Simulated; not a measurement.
## HgSe under a change: biaxial strain +0.50 %, plane normal [001], relaxed out of plane

Start from HgSe in the zinc blende structure (space group F-43m, No. 216; a = 6.063 Å). Axes: x, y, z lie along the cube axes.

The change: tensile biaxial strain of 0.50 % in the plane normal to [001], as in epitaxy on a mismatched substrate; the out-of-plane cell vector and the atoms relax.

Method: plane-wave PAW DFT at the LDA level (unnamed code 420 eV), no spin-orbit coupling. Settings: 9×9×9 k-points, 0.05 eV Fermi–Dirac smearing.

The space group changes from F-43m (No. 216) to I-4m2 (No. 119) and the shortest interatomic distance increases by 0.002 Å, from 2.625 Å to 2.627 Å. The energy is nearly the same and the pressure (mean of the normal stresses, compression positive) stays essentially unchanged (0.0 GPa against -0.1 GPa). The band gap remains zero and the valley order (the lowest conduction-band minima on the path, energy above the VBM, named in the base's zone) comes out as Γ 0.04 eV; L along [1-1-1] 0.96 eV. The out-of-plane strain is -0.77 % (rough) and the mean in-plane stress (compression positive) comes out as -0.2 GPa (rough).

Without a gap, meshes like the base's 9×9×9 leave anisotropic stresses uncertain by several tenths of a GPa, and small strain energies with them. With Hg present, leaving out spin-orbit coupling can change the band edges. Whether these cells are dynamically stable was not tested. The final runs are not spin-polarised. Gaps under 0.05 eV, about the width of the smearing, are given as zero. The zero or small gap of HgSe can change with the level of theory.
